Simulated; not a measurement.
Start from ZnS in the zinc blende structure (space group F-43m, No. 216; a = 5.443 Å). Axes: x, y, z lie along the cube axes.

(Cell as relaxed with PBE.)

Levels (PAW, earlier PAW set): PBE (420 eV, no spin-orbit coupling); r2SCAN (500 eV, no SOC).

Each level relaxes its own structure.

| base | PBE | r2SCAN |
|---|---|---|
| volume per atom | 20.16 Å³ | 19.58 Å³ |
| lattice parameter a | 5.443 Å | 5.390 Å |
| band gap | 2.01 eV | 2.70 eV |

Perturbation: a free-standing slab of 1 layer (2 atoms, 2 a layer) is cut normal to [110], with 15 Å of vacuum and the in-plane cell held at bulk. One such layer is not a connected sheet but a row of separate zigzag Zn–S chains, in which each atom keeps two neighbours of the bulk's four; the atoms were relaxed from a flat start, whose symmetry (Pmm2) keeps the chains flat.

```tsv
quantity	PBE	r2SCAN
band gap	2.35 eV	2.87 eV
shift of the gap caused by the change	+0.34 eV	+0.17 eV
smallest direct gap	2.46 eV	2.88 eV
gap character	indirect, U → Γ	indirect, U → Γ
shortest interatomic distance	2.121 Å	2.098 Å
```

PBE's band gap lies 0.514 eV below r2SCAN's; PBE's shift of the gap caused by the change lies 0.17 eV above r2SCAN's; PBE's smallest direct gap lies 0.42 eV below r2SCAN's; PBE's shortest interatomic distance lies 0.023 Å above r2SCAN's (1.1 %); the two agree on the gap character. Neither level is exact; r2SCAN is the comparison here, not a measurement.

Whether these cells are dynamically stable was not tested. Labels are those of the standard path for the cell's own space group.
